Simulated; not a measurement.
Start from Cs2AgBiBr6 (space group Fm-3m, No. 225).

```yaml
crystal:
  lattice:
    - [0.00000, 5.73845, 5.73845]
    - [5.73845, 0.00000, 5.73845]
    - [5.73845, 5.73845, 0.00000]
  atoms:
    - { symbol: Cs, position: [0.25000, 0.25000, 0.25000] }
    - { symbol: Cs, position: [0.75000, 0.75000, 0.75000] }
    - { symbol: Ag, position: [0.50000, 0.50000, 0.50000] }
    - { symbol: Bi, position: [0.00000, 0.00000, 0.00000] }
    - { symbol: Br, position: [0.74865, 0.25135, 0.25135] }
    - { symbol: Br, position: [0.25135, 0.74865, 0.74865] }
    - { symbol: Br, position: [0.25135, 0.74865, 0.25135] }
    - { symbol: Br, position: [0.74865, 0.25135, 0.74865] }
    - { symbol: Br, position: [0.25135, 0.25135, 0.74865] }
    - { symbol: Br, position: [0.74865, 0.74865, 0.25135] }
```

Cartesian axes are those of the cell as printed.

Calculations: PBE/PAW, spin-orbit coupling left out, earlier PAW set.

Base values:

* **Band gap**: 1.33 eV
* **Volume per atom**: 37.79 Å³

The change: biaxial strain −0.96 %, plane normal [110], relaxed out of plane (Cartesian); in-plane vectors clamped, the third vector and the atoms free.

Task: What happens to the in-plane stress?

Result: The mean in-plane stress (compression positive) amounts to +0.3 GPa.

Task: How does this affect the band gap?

Result: The band gap drops by 0.07 eV, from 1.33 eV to 1.26 eV.

Task: What happens to the volume per atom?

Result: The volume per atom decreases by 0.32 Å³ to 37.47 Å³.

Spin-orbit coupling, missing from the scalar runs, can matter with Bi. Stability against distortions was not tested.
